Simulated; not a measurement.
We consider CsCl-type PdIn, described by PBE (plane waves, PAW).

Settings: plane-wave cutoff 520 eV, 20×20×20 k mesh, Fermi–Dirac smearing of 0.091 eV (set automatically), scalar-relativistic PAW data made under PBE.

Computed at the level's own relaxed cell.

Elastic tensor (GPa, Voigt notation, ions relaxed):

```
  128.4   101.4   101.4     0.0     0.0     0.0
  101.4   128.4   101.4     0.0     0.0     0.0
  101.4   101.4   128.4     0.0     0.0     0.0
    0.0     0.0     0.0    43.3     0.0     0.0
    0.0     0.0     0.0     0.0    43.3     0.0
    0.0     0.0     0.0     0.0     0.0    43.3
```

Worked from these constants: the tetragonal shear constant is C′ = (C11 − C12)/2 = 13.5 GPa against C44 = 43.3 GPa, so the tetragonal shear is the softer. The Zener ratio C44/C′ is 3.21 (1 for an isotropic solid), and the Cauchy pressure C12 − C44 is 58.1 GPa. With C11 + 2C12 = 331.2 GPa all three Born conditions hold; they don't test modes at the zone boundary.

The program is a first-principles code.
